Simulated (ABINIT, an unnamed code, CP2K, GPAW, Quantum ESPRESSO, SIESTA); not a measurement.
## One structure in several programs: HgTe (F-43m, 2 atoms in the cell)

Self-consistent single point, at a second geometry (lattice scaled by 0.98). First geometry:

```xyz
2
Lattice="0.0000 3.3453 3.3453 3.3453 0.0000 3.3453 3.3453 3.3453 0.0000" Properties=species:S:1:pos:R:3 pbc="T T T"
Hg     0.0000     0.0000     0.0000
Te     1.6726     1.6726     1.6726
```

Shared settings, as the unnamed code writes them: kpoints.mp_grid.grid = 7 7 7; scf.occupations.method = gaussian; scf.occupations.width = 0.2 eV. Potentials and cutoffs stand in the table.

```json
[
 {"code": "GPAW", "model": "PBE, GPAW PAW datasets PBE (gpaw-data 1.0.1)", "ΔF from the first geometry (meV/atom)": "6.2", "pressure (GPa)": "1.61", "cutoff": "600 eV"},
 {"code": "CP2K", "model": "PBE, GPW, DZVP-MOLOPT-SR-GTH basis, GTH-PBE potentials (GTH_POTENTIALS)", "ΔF from the first geometry (meV/atom)": "15.3", "pressure (GPa)": "2.39", "cutoff": "grid 500 Ry"},
 {"code": "Quantum ESPRESSO", "model": "PBE, PseudoDojo standard norm-conserving (PBE) pseudopotentials", "ΔF from the first geometry (meV/atom)": "5.7", "pressure (GPa)": "1.58", "cutoff": "85 Ry"},
 {"code": "SIESTA", "model": "GGA PBE, numerical atomic orbitals DZP, PseudoDojo PBE standard norm-conserving potentials (rewritten from UPF to PSML)", "ΔF from the first geometry (meV/atom)": "-8.4", "pressure (GPa)": "1.37", "cutoff": "grid 300 Ry"},
 {"code": "unnamed code", "model": "PBE, PAW files", "ΔF from the first geometry (meV/atom)": "6.6", "pressure (GPa)": "1.63", "cutoff": "default"},
 {"code": "ABINIT", "model": "PBE, norm-conserving pseudopotentials (PseudoDojo nc-sr-05 PBE standard)", "ΔF from the first geometry (meV/atom)": "5.7", "pressure (GPa)": "1.57", "cutoff": "41 Ha"}
]
```

No clean gap comes from GPAW, CP2K, Quantum ESPRESSO, SIESTA, the unnamed code and ABINIT: levels at the Fermi energy touch, overlap or are partly filled at this smearing.

On the unnamed code's run: spin-orbit coupling is off.

The spread over the programs that give each value: ΔF from the first geometry within 23.7 meV/atom; pressure within 1.02 GPa. SIESTA's negative ΔF does not fit its own pressures: they run from -1.34 GPa at the first geometry to 1.37 GPa here, so their work nearly cancels and ΔF should be close to zero. Most of its ΔF is thus numerical error, probably from the real-space grid, and it widens the spread in ΔF.

CP2K and SIESTA use small atom-centred bases, whose incompleteness enters pressures, forces and empty levels differently from a plane-wave cutoff. The unnamed code's pressure is given at a fixed set of plane waves, as the other plane-wave codes print theirs; with its correction for the finite basis it is 1.66 GPa.

The starting cell comes from a database of computed structures (which also holds hypothetical and non-ambient phases and stackings), without a prior relaxation at this level. Its lattice was rescaled by a random factor within 2.5 % of one. For this run, on top of that: lattice scaled by 0.98.

Left out of this page: Elk and FLEUR (not drawn, or without a comparable value).

Keys are those of the unnamed code.
